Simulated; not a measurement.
```yaml
crystal:
  lattice:
    - [3.93647, 0.00000, 0.00000]
    - [0.00000, 3.93647, 0.00000]
    - [0.00000, 0.00000, 30.88520]
  atoms:
    - { symbol: Sr, position: [0.00000, 0.00000, 0.05617] }
    - { symbol: O, position: [0.50000, 0.50000, 0.05960] }
    - { symbol: V, position: [0.50000, 0.50000, 0.11957] }
    - { symbol: O, position: [0.50000, 0.00000, 0.12066] }
    - { symbol: O, position: [0.00000, 0.50000, 0.12066] }
    - { symbol: Sr, position: [0.00000, 0.00000, 0.18131] }
    - { symbol: O, position: [0.50000, 0.50000, 0.18227] }
    - { symbol: V, position: [0.50000, 0.50000, 0.24337] }
    - { symbol: O, position: [0.50000, 0.00000, 0.24337] }
    - { symbol: O, position: [0.00000, 0.50000, 0.24337] }
    - { symbol: Sr, position: [0.00000, 0.00000, 0.30543] }
    - { symbol: O, position: [0.50000, 0.50000, 0.30447] }
    - { symbol: V, position: [0.50000, 0.50000, 0.36716] }
    - { symbol: O, position: [0.50000, 0.00000, 0.36608] }
    - { symbol: O, position: [0.00000, 0.50000, 0.36608] }
    - { symbol: Sr, position: [0.00000, 0.00000, 0.43057] }
    - { symbol: O, position: [0.50000, 0.50000, 0.42714] }
    - { symbol: V, position: [0.50000, 0.50000, 0.49060] }
    - { symbol: O, position: [0.50000, 0.00000, 0.48796] }
    - { symbol: O, position: [0.00000, 0.50000, 0.48796] }
    - { symbol: Na, position: [0.00000, 0.00000, 0.54848] }
    - { symbol: O, position: [0.50000, 0.50000, 0.54938] }
    - { symbol: Nb, position: [0.50000, 0.50000, 0.61433] }
    - { symbol: O, position: [0.50000, 0.00000, 0.61385] }
    - { symbol: O, position: [0.00000, 0.50000, 0.61385] }
    - { symbol: Na, position: [0.00000, 0.00000, 0.67878] }
    - { symbol: O, position: [0.50000, 0.50000, 0.67874] }
    - { symbol: Nb, position: [0.50000, 0.50000, 0.74337] }
    - { symbol: O, position: [0.50000, 0.00000, 0.74337] }
    - { symbol: O, position: [0.00000, 0.50000, 0.74337] }
    - { symbol: Na, position: [0.00000, 0.00000, 0.80796] }
    - { symbol: O, position: [0.50000, 0.50000, 0.80799] }
    - { symbol: Nb, position: [0.50000, 0.50000, 0.87240] }
    - { symbol: O, position: [0.50000, 0.00000, 0.87289] }
    - { symbol: O, position: [0.00000, 0.50000, 0.87289] }
    - { symbol: Na, position: [0.00000, 0.00000, 0.93826] }
    - { symbol: O, position: [0.50000, 0.50000, 0.93735] }
    - { symbol: V, position: [0.50000, 0.50000, 0.99614] }
    - { symbol: O, position: [0.50000, 0.00000, 0.99878] }
    - { symbol: O, position: [0.00000, 0.50000, 0.99878] }
```

Level of theory: PBE (plane waves to 420 eV, PAW). No spin–orbit coupling; the runs are not spin-polarised. Its k-point mesh 9×9×1, Fermi–Dirac width 0.05 eV.

Problem. This cell holds two materials in layers. Name them, and give the strain of each one's bulk when it is held on this in-plane lattice, in plane and along the normal.

Solution. A (001) superlattice of 4 unit cells of SrVO3 and 4 of NaNbO3 (both in the cubic perovskite type), in-plane lattice that of SrTiO3; the last plane of NaNbO3 is replaced by that of SrVO3, so both interfaces are alike; the cell holds Sr4O24V5Na4Nb3 (NaNbO3 held in this type, which need not be the stable form; untilted and non-polar, as the cell's symmetry holds it, where a distortion can lie lower).
The strain of bulk SrVO3 held on this lattice, in plane and along the normal is +2.03 %, then -1.38 %. The strain of bulk NaNbO3 held on this lattice, in plane and along the normal comes out as -1.00 %, then +0.36 %. SrVO3 is a metal, so there is no pair of valence- and conduction-band offsets between two gaps to give here.
